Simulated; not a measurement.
# A self-consistent single point of Fe₂Si (P3m1, 6 atoms in the cell) with the unnamed code

Method of the run: PBEsol, default PAW files made with PBE (plane waves; the unnamed code).

Input:

Unnamed-code input:
```yaml
crystal:
  lattice:
    - [3.911640, 0.000000, 0.000000]
    - [-1.955820, 3.387579, 0.000000]
    - [0.000000, 0.000000, 4.831892]
  atoms:
    - { symbol: Fe, position: [0.333333, 0.666667, 0.689418], spin: 4.0 }
    - { symbol: Fe, position: [0.666667, 0.333333, 0.320930], spin: 4.0 }
    - { symbol: Fe, position: [0.000000, 0.000000, 0.500000], spin: 4.0 }
    - { symbol: Fe, position: [0.000000, 0.000000, 0.000000], spin: 4.0 }
    - { symbol: Si, position: [0.666667, 0.333333, 0.818820] }
    - { symbol: Si, position: [0.333333, 0.666667, 0.181180] }
basis:
  ecutwfc: 420.0
kpoints:
  mp_grid: { grid: [7, 7, 5] }
hamiltonian:
  xc: pbesol
  pseudopotentials: { kind: paw }
magnetization:
  spin_polarized: true
scf:
  occupations: { method: fermi_dirac, width: 0.1 }
output:
  forces: true
  eigenvalues: true
  stress: true
```

Output (repeated stretches shortened):

```
WARN the atoms were moved onto the symmetric positions of the space group found under crystal.symmetry.tolerance 1.0e-5 (fractional …
WARN dft: RAYON_NUM_THREADS=1 ignored (pool sized by the plan → 1); use --threads N
Pseudopotentials: kind: paw
Pseudopotential: Fe, paw, valence charge 16
Pseudopotential: Si, paw, valence charge 4
Crystal: 6 atoms, lattice volume = 64.027 Å³
Basis set: ecut = 420 eV, 1265 PW (Γ), exchange–correlation on 54×54×72 points (8 copies of the dense FFT grid, shifted against one another)
Bands: 53, of which v1, the nominal top of the filled ones, is band 36 counted from 1 (35 counted from 0)
Symmetry: 6 space group operations
Space group: P3m1 (ITA 156), of the structure as read, at distance tolerance 4.0e-5 Å
Magnetic group: BNS 156.49 (UNI 1279), of the structure as read, at distance tolerance 4.0e-5 Å
k-points: 32 of 245 (time reversal used)
PAW frozen core: Fe, regenerated for the run's functional, and the local potential with it
PAW frozen core: Si, regenerated for the run's functional, and the local potential with it
Initial density: superposition of atomic densities (chi_scale 0.1, normalization cell)
Starting moments: Σ|m| = 16 μB on 4 of 6 sites
Initial wavefunctions: pseudopotential atomic-orbital guess
Eigensolver: davidson
Functional: x = pbesol(κ = 0.804, μ = 0.12345679012345678), c = pbesol(β = 0.046)
SCF iter   1: F=—  HF=-19044.144923 eV  |F-HF|=—  |Δ(HF+E_count)|=         —  Δρ=3.00e-1 (↑3.00e-1 ↓1.78e-1)  dr2=8.59e0  dr2_m=3.27e1  M=5.439 μB ∫|m|=6.006 μB  β_m=0.30  ethr=3.10e-3  ⟨swp⟩=6.8  Hψ=13012  notcnv=0  defer=14
Mixer restart at iter 1: flushing history
all-band conjugate gradients solve this SCF's bands
preconditioner: auto → Kerker (q_TF=auto, 2.782 Å⁻¹)
spin=Collinear: Kerker preconditioning applied to the charge; magnetization (m = ρ↑ − ρ↓) channel mixes plain (no charge-response kernel on spin).
SCF iter   2: F=—  HF=-19038.355541 eV  |F-HF|=—  |Δ(HF+E_count)|=    5.79e0  Δρ=1.56e-1 (↑1.56e-1 ↓1.39e-1)  dr2=6.63e-1  dr2_m=1.26e1  M=5.981 μB ∫|m|=6.609 μB  β_m=0.50  ethr=3.10e-3  ⟨swp⟩=3.1  Hψ=6640  notcnv=0  defer=284
SCF iter   3: F=—  HF=-19041.151237 eV  |F-HF|=—  |Δ(HF+E_count)|=    2.80e0  Δρ=8.77e-2 (↑8.77e-2 ↓6.79e-2)  dr2=3.48e-1  dr2_m=3.46e0  M=4.945 μB ∫|m|=5.546 μB  β_m=0.62  ethr=9.20e-4  ⟨swp⟩=3.0  Hψ=6884  notcnv=0  defer=289
SCF iter   4: F=—  HF=-19041.348320 eV  |F-HF|=—  |Δ(HF+E_count)|=   1.97e-1  Δρ=2.14e-2 (↑8.49e-3 ↓2.14e-2)  dr2=4.50e-1  dr2_m=6.78e-2  M=4.387 μB ∫|m|=4.926 μB  β_m=0.77  ethr=4.84e-4  ⟨swp⟩=2.6  Hψ=6001  notcnv=0  defer=319
SCF iter   5: F=—  HF=-19041.213187 eV  |F-HF|=—  |Δ(HF+E_count)|=   1.35e-1  Δρ=1.60e-2 (↑1.60e-2 ↓1.29e-2)  dr2=2.98e-1  dr2_m=1.81e-2  M=4.183 μB ∫|m|=4.606 μB  β_m=0.64  ethr=4.84e-4  ⟨swp⟩=2.9  Hψ=6573  notcnv=0  defer=317
SCF iter   6: F=—  HF=-19041.227288 eV  |F-HF|=—  |Δ(HF+E_count)|=   1.41e-2  Δρ=7.14e-3 (↑7.14e-3 ↓5.38e-3)  dr2=5.31e-2  dr2_m=4.69e-3  M=4.167 μB ∫|m|=4.583 μB  β_m=0.82  ethr=4.13e-4  ⟨swp⟩=2.2  Hψ=6306  notcnv=0  defer=318
SCF iter   7: F=—  HF=-19041.258191 eV  |F-HF|=—  |Δ(HF+E_count)|=   3.09e-2  Δρ=5.62e-3 (↑5.30e-3 ↓5.62e-3)  dr2=1.02e-3  dr2_m=1.70e-2  M=4.233 μB ∫|m|=4.658 μB  β_m=0.91  ethr=7.37e-5  ⟨swp⟩=2.0  Hψ=5354  notcnv=0  defer=314
   [... 3 lines left out ...]
SCF iter  11: F=—  HF=-19041.257467 eV  |F-HF|=—  |Δ(HF+E_count)|=   1.72e-5  Δρ=1.04e-4 (↑6.29e-5 ↓1.04e-4)  dr2=1.43e-5  dr2_m=1.00e-6  M=4.186 μB ∫|m|=4.587 μB  β_m=0.88  ethr=1.66e-7  ⟨swp⟩=2.2  Hψ=4159  notcnv=0  defer=314
SCF iter  12: F=—  HF=-19041.257478 eV  |F-HF|=—  |Δ(HF+E_count)|=   1.05e-5  Δρ=4.05e-5 (↑4.05e-5 ↓3.08e-5)  dr2=2.74e-6  dr2_m=1.30e-7  M=4.185 μB ∫|m|=4.586 μB  β_m=0.94  ethr=1.99e-8  ⟨swp⟩=1.9  Hψ=3775  notcnv=0  defer=314
SCF iter  13: F=—  HF=-19041.257478 eV  |F-HF|=—  |Δ(HF+E_count)|=   1.14e-7  Δρ=2.25e-5 (↑2.17e-5 ↓2.25e-5)  dr2=1.10e-6  dr2_m=1.52e-8  M=4.185 μB ∫|m|=4.586 μB  β_m=0.95  ethr=3.80e-9  ⟨swp⟩=2.1  Hψ=4776  notcnv=0  defer=314
SCF iter  14: F=—  HF=-19041.257478 eV  |F-HF|=—  |Δ(HF+E_count)|=   8.13e-8  Δρ=2.36e-5 (↑2.36e-5 ↓1.48e-5)  dr2=6.79e-7  dr2_m=1.25e-8  M=4.185 μB ∫|m|=4.586 μB  β_m=0.70  ethr=1.53e-9  ⟨swp⟩=2.5  Hψ=5516  notcnv=0  defer=314
SCF iter  15: F=—  HF=-19041.257478 eV  |F-HF|=—  |Δ(HF+E_count)|=   8.61e-8  Δρ=4.93e-6 (↑4.93e-6 ↓3.65e-6)  dr2=5.00e-8  dr2_m=4.73e-10  M=4.185 μB ∫|m|=4.586 μB  β_m=0.83  ethr=9.43e-10  ⟨swp⟩=2.1  Hψ=4178  notcnv=0  defer=314
SCF iter  16: F=-19041.257478 eV  HF=-19041.257478 eV  |F-HF|=2.44e-9  |Δ(HF+E_count)|=   1.46e-9  Δρ=1.65e-6 (↑1.20e-6 ↓1.65e-6)  dr2=3.18e-9  dr2_m=1.22e-10  M=4.185 μB ∫|m|=4.586 μB  ethr=6.95e-11  ⟨swp⟩=8.0  Hψ=12965  notcnv=0
SCF 1 converged in 16 iterations: F = -19041.257478 eV  dr2 = 3.18e-9
SCF converged after 16 iterations
Magnetization: 4.1850 μB (38.0925 up, 33.9075 down)
Absolute magnetization: 4.5869 μB (∫|ρ↑−ρ↓|, with the PAW one-centre terms)
Spin contamination: 0.1086 ħ² per cell (⟨S²⟩ above its minimum at these occupations)
Per-site moments (μB) at R_I (Å): [(0.7058293960457158, 0.9666287678987953), (0.7705013534751446, 0.9723352259608763), (2.5338714960575826, 0.9965777250000001), (0.2886996010476073, 0.9965777250000001), (-0.028459053899312765, 0.9666287678987953), [...]
Free energy (F): -19041.257478 eV
Harris-Foulkes:  -19041.257478 eV  (|F-HF|=2.44e-9)
Internal energy: -19041.130896 eV  (E = F + TS)
E sigma→0 (E₀):  -19041.194187 eV
Entropy (-TS):   -0.126582 eV (-21.097 meV/atom)
Fermi energy:    18.352675 eV
--- Per-component energies (eV) ---
  E_band       = -777.808491
  E_kinetic    = 1514.632205
  E_local      = -9644.520952  (includes V_loc(G=0)·N_el)
  E_nonlocal   = 917.763111
  E_hartree    = 4168.715246
  E_xc         = -588.666042
  E_vxc        = -713.830324  (∫ρ·V_xc dr)
  E_paw        = -6333.839330  (= ΣΔE_a)
  E_vpaw       = -1189.293445  (= ΣTr[D̂ρ^β])
  E_aug_tail   = 0.003583  (compensation charges beyond the density's cutoff)
  E_ewald      = -9075.998646
  E_core_change = 0.779928  (= ΣΔE_core)
  E_smearing   = -0.126582  (= −TS)
  E_closure    = -0.000000  (closes the sum)
  Σ components = -19041.257478   (vs F -19041.257478, Δ=0.00e0)
--- Forces (eV/Å), atoms counted from 1 ---
  atom   1  Fe     0.00000000    -0.00000000    -0.67446132
  atom   2  Fe    -0.00000000     0.00000000     0.23502987
  atom   3  Fe     0.00000000    -0.00000000     0.06350480
  atom   4  Fe     0.00000000     0.00000000     0.11659427
  atom   5  Si     0.00000000    -0.00000000     0.04237547
  atom   6  Si     0.00000000     0.00000000     0.21695808
  max |Σ_I F_I| component: 1.16e-6 eV/Å
--- Stress (GPa, compression-positive) ---
       -5.534811      -0.000000      -0.000000
        0.000000      -5.534811      -0.000000
       -0.000000      -0.000000      -6.462368
  P = ⅓ Tr σ = -5.8440 GPa (-58.440 kbar)
  The stress holds the Pulay correction. Without it, at fixed plane waves, as pw.x and ABINIT print it: P = -5.9333 GPa
--- Band table (eV; the first three rows and the last of 64) ---
  k-point 0 ↑: bands = ["-70.3384", "-68.5699", "-68.5202", "-68.2674", "-36.5333", "-36.5333", "-36.5244", "-34.8241", "-34.8241", "-34.7707", "-34.7707", "-34.7629", "-34.7059", "-34.5921", "-34.4409", "-34.4409", "5.6852", "10.6796", "11.9444", [...]
  k-point 1 ↑: bands = ["-70.3383", "-68.5699", "-68.5202", "-68.2675", "-36.5332", "-36.5332", "-36.5195", "-34.8246", "-34.8246", "-34.7702", "-34.7702", "-34.7634", "-34.7050", "-34.5983", "-34.4410", "-34.4410", "5.9198", "9.6654", "12.6901", [...]
  k-point 2 ↑: bands = ["-70.3382", "-68.5698", "-68.5202", "-68.2676", "-36.5331", "-36.5331", "-36.5116", "-34.8254", "-34.8254", "-34.7694", "-34.7694", "-34.7644", "-34.7034", "-34.6087", "-34.4411", "-34.4411", "6.5025", "8.4001", "13.2368", [...]
  k-point 31 ↓: bands = ["-67.9098", "-67.6897", "-67.6648", "-67.3893", "-34.2193", "-34.1440", "-34.1419", "-34.0050", "-33.9982", "-33.9436", "-33.9333", "-33.9224", "-33.9088", "-33.6355", "-33.5764", "-33.5613", "8.9349", "9.6430", "11.8101", [...]
```

The run converged in 16 iterations.

The starting cell comes from a database of computed structures (which also holds hypothetical and non-ambient phases and stackings), without a prior relaxation at this level. Its lattice was rescaled by up to half a per cent. One atom was moved a little off its site on purpose. The magnetic order is the one reached from the typed start; others were not searched systematically. With a pressure of about -6 GPa the cell is away from its equilibrium volume at this level. The unnamed code's pressure includes its estimate of the finite-basis (Pulay) stress.
